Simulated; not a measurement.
The parent structure is SiC in the wurtzite structure (space group P6_3mc, No. 186; a = 3.075 Å, c = 5.049 Å). Axes: x lies along a and z along c of the hexagonal cell.

Method: r2SCAN, spin-orbit coupling left out, earlier PAW set.

Free-standing slabs (4 atom(s) a layer) normal to the y axis with 15 Å of vacuum; in-plane cell held at bulk.

One change was made to it. Results:

The band gap shrinks by 1.01 eV (2.65 eV → 1.64 eV); the gap character is indirect, k = (0.091, 0, 0) in the run's primitive reciprocal basis → U.

Task: Which change produced these results?
A) 3 layers
B) 2 layers
C) 1 layer

Result: A, 3 layers. For comparison, the band gap in the other runs: 1 layer gives 2.97 eV; 2 layers gives 1.48 eV.

Stability against distortions was not tested. k-point labels follow each cell's own Brillouin zone.
